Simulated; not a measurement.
## Point-defect migration in KBr (Fm-3m)

Some mobile defects of KBr (Fm-3m). Method: PBE, PAW (plane waves to 420 eV).

Each figure is the lowest single hop between equivalent sites among the routes that converged and passed our checks, counted from the lowest site run. It need not be the barrier to long-range diffusion, and untried routes may lie lower. Climbing-image NEB, static nuclei, fixed cells, no finite-size correction; on the finer meshes named, energies are single points at the band's geometries. Saddle orders were checked for a part of the study's bands only and are not shown. Vacancies start on their lattice site; split forms were not set up. Charge states are imposed.

| Defect | Route | Hop (Å) | Direction in the unit cell | Neighbours at the saddle | Cell | Barrier (eV) |
|---|---|---|---|---|---|---|
| interstitial K, charge +1 | K moves farthest | 3.35 | (0.00, 0.00, 0.50) | Br at 2.89, Br at 2.90; 2 K at 3.18 Å | 64 sites, 2×2×2 shifted | 0.45 |
| Br vacancy, charge +1 | a nearby Br jumps into the vacancy | 4.53 | (0.00, 0.48, 0.48) | 2 K at 2.99 Å | 64 sites, 2×2×2 shifted | 0.63 |
| K vacancy, charge -1 | a nearby K jumps into the vacancy | 4.53 | (0.00, -0.48, -0.48) | 2 Br at 3.00 Å | 64 sites, 2×2×2 shifted | … |
| interstitial Li, charge +1 | Li moves farthest | 3.34 | (0.00, 0.00, 0.50) | 2 Br at 2.30 Å | 64 sites, 2×2×2 shifted | 0.79 |

Q: Complete the blanks.

A: 
- K vacancy, charge -1, Barrier (eV): 0.61
